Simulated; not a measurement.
**SrO under a change: tensor shear ε_xy = −0.88 %**

Take SrO in the rock salt structure (space group Fm-3m, No. 225; a = 5.1950 Å) as the base. Axes: x, y, z lie along the cube axes.

Modification: a pure shear with ε_xy = ε_yx = -0.0088, atoms relaxed at fixed cell.

The values are results of PBE, without spin-orbit coupling, not measurements. Γ-centred 11×11×11 mesh, Fermi–Dirac width 0.05 eV.

The volume per atom is nearly the same (17.53 Å³ against 17.52 Å³) and the energy rises by 0.9 meV/atom. The pressure (mean of the normal stresses, compression positive) remains 0.0 kbar and the band gap drops by 0.022 eV (3.33 eV → 3.30 eV). The gap character amounts to indirect, Γ → X and the smallest direct gap falls by 0.02 eV (3.42 eV → 3.40 eV). The electron mass remains 1.2 mₑ along k, 0.41 mₑ across (at X) and the valence-band top at Γ (three highest levels, from the VBM) becomes 0.00, -0.02, -0.04 eV (base: 0.00, 0.00, 0.00 eV). The stress (xx, yy, zz, yz, xz, xy; compression positive) is (0.01, 0.01, -0.02, 0.00, 0.00, 0.96) GPa.

The cells carry an imposed strain or load. Effective masses come from finite differences of ±0.01 Å⁻¹. Along k means along the line from Γ to the band edge. No phonon test of stability was made. Labels are those of the standard path for the cell's own space group.
